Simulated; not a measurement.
Base system: AlP in the zinc blende structure (space group F-43m, No. 216; a = 5.479 Å). Axes: x, y, z lie along the cube axes.

Level of theory: DFT with r2SCAN, PAW potentials and a 500 eV plane-wave cutoff, no spin-orbit coupling.

Before the change:

```
Quantity            Value
---------------  --------
Band gap          1.93 eV
Volume per atom  20.56 Å³
```

Modification: uniaxial stress, 8 GPa compression along x, with the cell and atoms free to relax against it.

Q: Estimate the effect on the hole mass.

A: The hole mass amounts to 0.22 mₑ along x, 0.50 mₑ across (at Γ).

Q: What happens to the band gap?

A: The band gap drops by 1.024 eV (1.93 eV → 0.90 eV).

Q: Predict the new volume per atom.

A: The volume per atom decreases by 0.823 Å³ to 19.73 Å³.

Q: How does this affect the energy relative to the base?

A: The energy increases by 75 meV/atom.

Load acts through the strain it causes; cell and atoms are relaxed under it. Effective masses come from finite differences of ±0.01 Å⁻¹. Stability under load was not tested beyond the relaxation.
